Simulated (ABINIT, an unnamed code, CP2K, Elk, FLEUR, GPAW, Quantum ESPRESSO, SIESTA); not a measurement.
## One structure in several programs: MnCrSeS (R3m, 4 atoms in the cell)

Self-consistent single point.

```
MnCrSeS
1.0
    1.87543     1.08278     5.93625
   -1.87543     1.08278     5.93625
    0.00000    -2.16556     5.93625
Mn Cr Se S
1 1 1 1
Direct
  0.48856   0.48856   0.48856
  0.00876   0.00876   0.00876
  0.25413   0.25413   0.25413
  0.74854   0.74854   0.74854
```
Moments meant for the start (each program seeds them in its own way; μB, in the order of the atoms Mn Cr Se S): 4.0 3.0 0.0 0.0.

All programs got the same cell, k-point mesh and kind of occupations, and the same starting moments (in the unnamed code's words: kpoints.mp_grid.grid = 5 5 5; magnetization.spin_polarized = true; scf.occupations.method = gaussian; scf.occupations.width = 0.0147 Ry); potentials, basis and cutoffs are each program's usual ones.

```tsv
code	model	pressure (GPa)	largest force (eV/Å)	size of the net moment (μB/atom)	k-points	cutoff
GPAW	LDA (Perdew-Wang 92), GPAW PAW datasets LDA (gpaw-data 1.0.1)	-11.17	0.394	1.99	19	800 eV
FLEUR	LDA (Vosko-Wilk-Nusair), all-electron FLAPW (FLEUR), scalar-relativistic valence	–	–	1.99	19	Kmax 4.5 1/bohr
unnamed code	LDA (PW92), PAW files made with PBE	-11.32	0.373	1.98	19	30.9 Ry
Quantum ESPRESSO	LDA (PW92), PseudoDojo standard norm-conserving (LDA) pseudopotentials	-10.70	0.431	2.00	19	100 Ry
SIESTA	LDA PW92, numerical atomic orbitals DZP, PseudoDojo LDA standard norm-conserving potentials (rewritten from UPF to PSML)	-10.37	0.390	2.04	63	grid 400 Ry
Elk	LDA (PW92), all-electron FP-LAPW, Elk's shipped species files, APW+lo basis with extra local orbitals	–	–	1.98	35	rgkmax 7.5
CP2K	LDA (Pade form), GPW, DZVP-MOLOPT-SR-GTH basis, GTH-PADE potentials (GTH_POTENTIALS)	-9.74	0.559	2.06	63	grid 600 Ry
ABINIT	LDA (PW92), norm-conserving pseudopotentials (PseudoDojo nc-sr-04 LDA standard)	-10.71	0.431	2.00	19	48 Ha
```

Size of the force on each atom (eV/Å):

```json
[
 {"code": "GPAW", "Mn1": "0.394", "Cr2": "0.358", "Se3": "0.033", "S4": "0.069"},
 {"code": "unnamed code", "Mn1": "0.373", "Cr2": "0.351", "Se3": "0.067", "S4": "0.089"},
 {"code": "Quantum ESPRESSO", "Mn1": "0.431", "Cr2": "0.397", "Se3": "0.020", "S4": "0.054"},
 {"code": "SIESTA", "Mn1": "0.390", "Cr2": "0.276", "Se3": "0.197", "S4": "0.081"},
 {"code": "CP2K", "Mn1": "0.559", "Cr2": "0.469", "Se3": "0.057", "S4": "0.033"},
 {"code": "ABINIT", "Mn1": "0.431", "Cr2": "0.397", "Se3": "0.020", "S4": "0.054"}
]
```

A dash marks a value that a program does not give, or that is left out as unsure.

The spread over the programs that give each value: pressure within 1.58 GPa; largest force within 0.186 eV/Å; size of the net moment within 0.08 μB/atom.

The starting cell comes from a database of computed structures (which also holds hypothetical and non-ambient phases and stackings), without a prior relaxation at this level. Its lattice was rescaled by a random factor within 2.5 % of one. On the unnamed code's run: The magnetic order is the one reached from the typed start; others were not searched systematically. In the base run, with a pressure of about -11 GPa the cell is away from its equilibrium volume at this level. Without a gap this mesh is coarse (it stands for a supercell whose shortest vector is 19 Å).

Question: Why do the programs differ, and what cannot be compared?

Answer: Differences of this kind can come from the potentials, where these differ, and from what each basis and cutoff leave unconverged. The valence holds different numbers of electrons (GPAW 33, FLEUR 51, the unnamed code 51, Quantum ESPRESSO 51, SIESTA 51, CP2K 41, ABINIT 51). The zero of total energies and Fermi levels follows the potentials and each program's conventions, so they are not compared here. SIESTA and CP2K use small atom-centred bases, whose incompleteness enters pressures, forces and empty levels differently from a plane-wave cutoff. FLEUR and Elk treat all electrons, but the usual bases taken here (sphere radii, linearisation, local orbitals, empty states) were not tested for convergence, so the values are no reference for the others. The unnamed code's pressure is given at a fixed set of plane waves, as the other plane-wave codes print theirs; with its correction for the finite basis it is -11.26 GPa. Site moments depend on each program's spheres or projections; the total moment of the cell does not. The programs reduce the same mesh by symmetry to different extents, which changes the work and not the result.

Keys are those of the unnamed code.
